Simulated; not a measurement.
Worked example: self-consistent single point of KRuF₆ (R3m, 8 atoms in the cell) in the unnamed code.

Computed with PBEsol, default PAW files made with PBE (plane waves; the unnamed code).

The change in words: lattice scaled by 0.98; kpoints.mp_grid.grid: 5 5 5 → 8 8 8. Reference geometry:
```xyz
8
Lattice="3.7618 2.1719 2.4462 -3.7618 2.1719 2.4462 0.0000 -4.3438 2.4462" Properties=species:S:1:pos:R:3 pbc="T T T"
K      0.0000     0.0000     3.7192
Ru     0.0000     0.0000     0.0000
F      0.0000    -2.8269     3.5608
F      0.0000     2.8269     3.7777
F      2.4482     1.4134     3.5608
F     -2.4482    -1.4134     3.7777
F     -2.4482     1.4134     3.5608
F      2.4482    -1.4134     3.7777
```
Moments meant for the start (each program seeds them in its own way; μB, in the order of the atoms K Ru F F F F F F): 0.0 2.0 0.0 0.0 0.0 0.0 0.0 0.0.

Reference input (self-consistent single point, DFT, PBEsol, plane waves, default PAW files made with PBE): basis.ecutwfc = 420 eV; kpoints.mp_grid.grid = 5 5 5; hamiltonian.xc = pbesol; hamiltonian.pseudopotentials = {kind: paw} (the program's default PAW files); magnetization.spin_polarized = true; scf.occupations.method = fermi_dirac; scf.occupations.width = 0.01 eV. This run's input differs from it in these lines:

Unnamed-code input:
```diff
@@ -3,14 +3,14 @@
   lattice:
-    - [3.76182600, 2.17189100, 2.44616000]
-    - [-3.76182600, 2.17189100, 2.44616000]
-    - [0.00000000, -4.34378200, 2.44616000]
+    - [3.68658900, 2.12845300, 2.39723700]
+    - [-3.68658900, 2.12845300, 2.39723700]
+    - [0.00000000, -4.25690600, 2.39723700]
   atoms:
-    - { symbol: K, position_ang: [-0.00000000, 0.00000000, 3.71923706] }
+    - { symbol: K, position_ang: [0.00000000, 0.00000000, 3.64485263] }
     - { symbol: Ru, position_ang: [0.00000000, 0.00000000, 0.00000000], spin: 2.0 }
-    - { symbol: F, position_ang: [0.00000000, -2.82688989, 3.56077727] }
-    - { symbol: F, position_ang: [0.00000000, 2.82688989, 3.77770273] }
-    - { symbol: F, position_ang: [2.44815874, 1.41344494, 3.56077727] }
-    - { symbol: F, position_ang: [-2.44815874, -1.41344494, 3.77770273] }
-    - { symbol: F, position_ang: [-2.44815874, 1.41344494, 3.56077727] }
-    - { symbol: F, position_ang: [2.44815874, -1.41344494, 3.77770273] }
+    - { symbol: F, position_ang: [0.00000000, -2.77035186, 3.48956201] }
+    - { symbol: F, position_ang: [-0.00000000, 2.77035186, 3.70214899] }
+    - { symbol: F, position_ang: [2.39919526, 1.38517593, 3.48956201] }
+    - { symbol: F, position_ang: [-2.39919526, -1.38517593, 3.70214899] }
+    - { symbol: F, position_ang: [-2.39919526, 1.38517593, 3.48956201] }
+    - { symbol: F, position_ang: [2.39919526, -1.38517593, 3.70214899] }
 basis:
@@ -18,3 +18,3 @@
 kpoints:
-  mp_grid: { grid: [5, 5, 5] }
+  mp_grid: { grid: [8, 8, 8] }
 hamiltonian:
```

Log, with long lists cut:

```
SCF iter   1: F=—  HF=-12138.239835 eV  |F-HF|=—  |Δ(HF+E_count)|=         —  Δρ=5.22e-2 (↑5.22e-2 ↓5.20e-2)  dr2=7.67e0  dr2_m=7.04e-1  M=3.000 μB ∫|m|=3.026 μB  β_m=0.30  ethr=3.10e-3  ⟨swp⟩=7.1  Hψ=23205  notcnv=0
Mixer restart at iter 1: flushing history
all-band conjugate gradients solve this SCF's bands
preconditioner: auto → Resta (q_TF=auto, 2.501 Å⁻¹)
   [... lines left out ...]
SCF iter  11: F=—  HF=-12135.371204 eV  |F-HF|=—  |Δ(HF+E_count)|=   4.01e-7  Δρ=4.06e-6 (↑2.52e-6 ↓4.06e-6)  dr2=4.00e-8  dr2_m=1.90e-9  M=3.000 μB ∫|m|=3.067 μB  β_m=0.91  ethr=1.07e-9  ⟨swp⟩=2.6  Hψ=9957  notcnv=0  defer=560
SCF iter  12: F=-12135.371204 eV  HF=-12135.371204 eV  |F-HF|=1.35e-9  |Δ(HF+E_count)|=   4.51e-8  Δρ=9.94e-7 (↑6.21e-7 ↓9.94e-7)  dr2=2.92e-9  dr2_m=9.62e-11  M=3.000 μB ∫|m|=3.067 μB  ethr=5.97e-11  ⟨swp⟩=9.8  Hψ=26425  notcnv=0
SCF 1 converged in 12 iterations: F = -12135.371204 eV  dr2 = 2.92e-9
Magnetization: 3.0000 μB (35.0000 up, 32.0000 down)
Absolute magnetization: 3.0721 μB (∫|ρ↑−ρ↓|, with the PAW one-centre terms)
Spin contamination: 0.0053 ħ² per cell (⟨S²⟩ above its minimum at these occupations)
Per-site moments (μB) at R_I (Å): [(0.0020404593012928692, 1.14301456372111), (1.4947691946307153, 0.7609498416277043), (0.1338327422508005, 0.7609498416277044), (0.1321252719661867, 0.7609498416277043), (0.1338327422508005, 0.7609498416277044), [...]
Free energy (F): -12135.371204 eV
Internal energy: -12135.371204 eV  (E = F + TS)
E sigma→0 (E₀):  -12135.371204 eV
Fermi energy:    3.929919 eV
--- Forces (eV/Å), atoms counted from 1 ---
  atom   1  K     -0.00000000    -0.00000000    -0.08050678
  atom   2  Ru     0.00000000     0.00000000     0.14702587
   [... lines left out ...]
  atom   8  F     -0.42890422     0.24762796    -0.36539990
--- Stress (GPa, compression-positive) ---
        4.882304       0.000000       0.000000
        0.000000       4.882304       0.000000
        0.000000       0.000000       4.846835
  P = ⅓ Tr σ = 4.8705 GPa (48.705 kbar)
  The stress holds the Pulay correction. Without it, at fixed plane waves, as pw.x and ABINIT print it: P = 4.1699 GPa
```

The run converged in 12 iterations. Against the reference run the free energy rises by 8.2 meV/atom, the pressure goes from -1.52 to 4.87 GPa, the largest force goes from 0.449 to 0.615 eV/Å, the gap on the mesh goes from 1.126 to 1.052 eV and the net moment stays at 3.00 μB per cell.

The starting cell comes from a database of computed structures (which also holds hypothetical and non-ambient phases and stackings), without a prior relaxation at this level. Its lattice was rescaled by up to half a per cent. One atom was moved a little off its site on purpose. For this run, on top of that: lattice scaled by 0.98. With one magnetic atom in the cell only a parallel order is possible. With a pressure of about 5 GPa the cell is away from its equilibrium volume at this level. The unnamed code's pressure includes its estimate of the finite-basis (Pulay) stress. Without the estimate this run gives 4.17 GPa.

Cost on one core of a shared machine: roughly 50 s.
